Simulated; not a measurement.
A bare Cu wire along [110], 19 atoms a period, off equilibrium:

```
CELL_PARAMETERS angstrom
     21.50000     0.00000     0.00000
      0.00000    18.50000     0.00000
      0.00000     0.00000     2.56680
ATOMIC_POSITIONS crystal
  Cu 0.26123 0.50000 0.00000
  Cu 0.32092 0.40189 0.50000
  Cu 0.32092 0.59811 0.50000
  Cu 0.38061 0.30378 0.00000
  Cu 0.38061 0.50000 0.00000
  Cu 0.38061 0.69622 0.00000
  Cu 0.44031 0.40189 0.50000
  Cu 0.44031 0.59811 0.50000
  Cu 0.50000 0.30378 0.00000
  Cu 0.50000 0.50000 0.00000
  Cu 0.50000 0.69622 0.00000
  Cu 0.55969 0.40189 0.50000
  Cu 0.55969 0.59811 0.50000
  Cu 0.61939 0.30378 0.00000
  Cu 0.61939 0.50000 0.00000
  Cu 0.61939 0.69622 0.00000
  Cu 0.67908 0.40189 0.50000
  Cu 0.67908 0.59811 0.50000
  Cu 0.73877 0.50000 0.00000
```

Level of theory: PBE (plane waves to 420 eV, PAW). Mesh 1×1×24. No spin polarisation. It repeats along c; a and b span vacuum. An idealised model, cut from the bulk lattice. Fermi–Dirac width 0.05 eV.

### Question
What forces act on the atoms (eV/Å, in the order given)?

### Answer
```csv
atom,Fx,Fy,Fz
Cu1,0.524,0.000,0.000
Cu2,0.040,-0.003,0.000
Cu3,0.040,0.003,0.000
Cu4,0.158,0.450,0.000
Cu5,-0.081,0.000,0.000
Cu6,0.158,-0.450,0.000
Cu7,-0.047,-0.269,0.000
Cu8,-0.047,0.269,0.000
Cu9,0.000,0.188,0.000
Cu10,0.000,0.000,0.000
Cu11,0.000,-0.188,0.000
Cu12,0.047,-0.269,0.000
Cu13,0.047,0.269,0.000
Cu14,-0.158,0.450,0.000
Cu15,0.081,0.000,0.000
Cu16,-0.158,-0.450,0.000
Cu17,-0.040,-0.003,0.000
Cu18,-0.040,0.003,0.000
Cu19,-0.524,0.000,0.000
```
